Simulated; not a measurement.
Ta (bcc), {110} plane, cut in the gap of 2.35 Å, slip along 1/2<111>. One fault in a tilted periodic cell of 6 layers (14.087 Å high, held); atoms relax along the normal alone, which with the held height raises the peaks somewhat. Slip vector 2.876 Å long. k-points: Γ-centred 12×9×3 mesh; occupations: Fermi-Dirac, 0.10 eV; spin polarisation not allowed. Spin-orbit coupling is left out.

Task: Estimate the shape of the fault-energy line (peak, inner minima, steepest slope) that PBE returns for this input.

Result: 
* **highest fault energy on the line**: 730 mJ/m² at 0.50 of the slip
* **inner minima (faults that can rest on this line)**: none on the points computed
* **steepest rise (ideal shear stress of rigid slip, from neighbouring points)**: 7.8 GPa
* **pressure of the held cell at the peak**: 1.41 GPa
(fraction of slip, γ (mJ/m²)): (0.000, 0); (0.083, 81); (0.167, 251); (0.250, 438); (0.333, 601); (0.417, 701); (0.500, 730); (0.583, 700); (0.667, 602); (0.750, 439); (0.833, 251); (0.917, 78)
